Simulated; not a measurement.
What x(Al) = 0.25, 8 atoms, I-42m does to InP

The parent structure is InP in the zinc blende structure (space group F-43m, No. 216; a = 5.960 Å).

The other end (x = 1) is AlP in the zinc blende structure (space group F-43m, No. 216): 20.89 Å³/atom, gap 1.63 eV.

Now apply this change: Al replaces 25.0 % of the In, ordered in a cell of 8 atoms (starting symmetry I-42m) and fully relaxed.

The values are results of PBE/PAW, no SOC, not measurements. Γ-centred 8×8×8 mesh, Fermi–Dirac width 0.05 eV, for the changed cell.

| quantity | base | changed | shift |
|---|---|---|---|
| density | 4.58 g/cm³ | 4.13 g/cm³ | -0.441 g/cm³ |
| shortest interatomic distance | 258.1 pm | 239.6 pm | -18.5 pm |
| band gap | 0.44 eV | 1.04 eV | +0.60 eV |
| gap character (in this cell's own zone, which can be folded) | direct at Γ | direct at Γ | – |
| electron mass | 0.037 mₑ (at Γ) | 0.094 mₑ along c, 0.082 mₑ across (at Γ) | – |
| valence-band top at Γ (three highest levels, from the VBM) | 0.00, 0.00, 0.00 eV | 0.00, 0.00, -0.06 eV | – |
| mixing energy | – | +5 meV/atom | – |
| deviation of the volume from the linear (Vegard-type) interpolation | – | -0.8 % | – |
| bowing parameter b of this ordering, from Eg = [1−x] Eg[0] + x Eg[1] − b x [1−x] | – | -1.6 eV | – |
| mean first-shell distances | – | In–P 2.575 Å (end compound 2.581 Å), Al–P 2.396 Å (end compound 2.385 Å) | – |

Final structure:

```
CELL_PARAMETERS angstrom
     -2.92047     2.92047     5.83179
      2.92047    -2.92047     5.83179
      2.92047     2.92047    -5.83179
ATOMIC_POSITIONS crystal
  P  0.38320 0.38320 0.52782
  P  0.85538 0.85538 0.47218
  P  0.14462 0.61680 0.00000
  P  0.61680 0.14462 0.00000
  In 0.75000 0.25000 0.50000
  In 0.25000 0.75000 0.50000
  Al 0.50000 0.50000 0.00000
  In 0.00000 0.00000 0.00000
```

Each cell is one ordered arrangement of few atoms, which overstates ordering effects compared with a random alloy. Effective masses come from finite differences of ±0.01 Å⁻¹. Whether these cells are dynamically stable was not tested. Labels are those of the standard path for the cell's own space group.
